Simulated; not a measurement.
Starting structure for Ti on the 1x1 (111) surface of fcc Au (the real clean face reconstructs), one in a 2x2 cell, started at the site 'bridge Au-Au (span 2.9 Å)'.

```yaml
crystal:
  lattice:
    - [5.87918, 0.00000, 0.00000]
    - [-2.93959, 5.09152, 0.00000]
    - [0.00000, 0.00000, 26.50000]
  atoms:
    - { symbol: Au, position: [0.16667, 0.33333, 0.36414] }
    - { symbol: Au, position: [0.16667, 0.83333, 0.36414] }
    - { symbol: Au, position: [0.66667, 0.33333, 0.36414] }
    - { symbol: Au, position: [0.66667, 0.83333, 0.36414] }
    - { symbol: Au, position: [0.33333, 0.16667, 0.45529] }
    - { symbol: Au, position: [0.33333, 0.66667, 0.45529] }
    - { symbol: Au, position: [0.83333, 0.16667, 0.45529] }
    - { symbol: Au, position: [0.83333, 0.66667, 0.45529] }
    - { symbol: Au, position: [0.00000, 0.00000, 0.54471] }
    - { symbol: Au, position: [0.00000, 0.50000, 0.54471] }
    - { symbol: Au, position: [0.50000, 0.00000, 0.54471] }
    - { symbol: Au, position: [0.50000, 0.50000, 0.54471] }
    - { symbol: Au, position: [0.16667, 0.33333, 0.63586] }
    - { symbol: Au, position: [0.16667, 0.83333, 0.63586] }
    - { symbol: Au, position: [0.66667, 0.33333, 0.63586] }
    - { symbol: Au, position: [0.66667, 0.83333, 0.63586] }
    - { symbol: Ti, position: [0.16667, 0.08333, 0.73624] }
```

Method: PBE (plane waves to 420 eV, PAW).

Set-up: 17 atoms, 7.2 Å thick at the start under the adsorbate (thin: gaps and levels are the slab's own); mesh 6x6x1; 0.1 eV smearing; dipole correction on; 8 atoms held, the rest relaxed; held to the start's symmetry, so lower structures may exist; spin-polarised, no spin-orbit, no U, no dispersion correction. Held atoms (counted from 1): 1, 2, 3, 4, 5, 6, 7, 8.

Q: Which atoms move most when this structure relaxes, how far, and what energy is gained?

A: the energy falls by 1.29 eV; the adsorbate rearranged the host. The run ends with a moment of 0.4 μB a cell. At the end it is bonded to 4 Au. In PBE this state lies 0.05 eV over the lowest of the starts that converged ('top Au', where the adsorbate rearranged the host). Moves over a fifth of the largest (Å, atoms counted from 1):

| atom | Δx | Δy | Δz |
|---|---|---|---|
| Au15 | 0.07 | 0.04 | 1.43 |
| Au16 | -0.07 | -0.04 | 1.41 |
| Ti17 | -0.02 | -0.01 | -0.83 |

Path of the relaxation:

```tsv
step	E − E_final (eV)	largest force component (eV/Å)
1	1.289	1.745
3	0.558	1.050
5	0.183	0.226
7	0.075	0.069
8	0.062	0.049
10	0.035	0.137
12	0.003	0.056
15	0.000	0.026
```
